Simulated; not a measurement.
Strongest site found for Al on several surfaces, against an atom of fcc Al.

Host crystals: wurtzite AlN, with a band gap; zinc-blende InP, with a band gap; monolayer 1H MoS2, with a band gap; rock-salt TiC, a metal or without a clear band gap (PBE, PBE, scalar-relativistic without spin-orbit coupling).

Computed with PBE (plane waves to 420 eV, PAW).

Counted are starts at which the adsorbate stayed whole and on top. Thin slabs; no dispersion, zero-point or thermal terms; negative values mean that Al is held more strongly than in fcc Al, and positive ones that it is held less strongly, not that it is unbound.

| surface, area an adsorbate | bonded to | E_ads (eV) | shortest bond to the host (Å) |
|---|---|---|---|
| fcc Ni, ferromagnetic (111), 21 Å² | 3 Ni | -0.38 | [?] |
| bcc Ta (110), 31 Å² | 4 Ta | [?] | 2.67 |
| fcc Cu (100), 26 Å² | 4 Cu | 0.05 | 2.46 |
| rock-salt TiC (100) (C + Ti on top), 38 Å² | C + 4 Ti | 0.82 | 2.01 |
| wurtzite AlN (10-10) (Al + N on top), 31 Å² | Al + N | 0.70 | 1.93 |
| monolayer 1H MoS2 basal plane, 79 Å² | 3 S | 1.92 | [?] |
| zinc-blende InP (110) (In + P on top), 50 Å² | In + 2 P | 0.54 | 2.41 |
| fcc Pt (111), 27 Å² | 3 Pt | -1.24 | 2.43 |

Fill in the missing entries.


- fcc Ni, ferromagnetic (111), 21 Å², shortest bond to the host (Å): 2.35
- bcc Ta (110), 31 Å², E_ads (eV): 0.00
- monolayer 1H MoS2 basal plane, 79 Å², shortest bond to the host (Å): 2.57
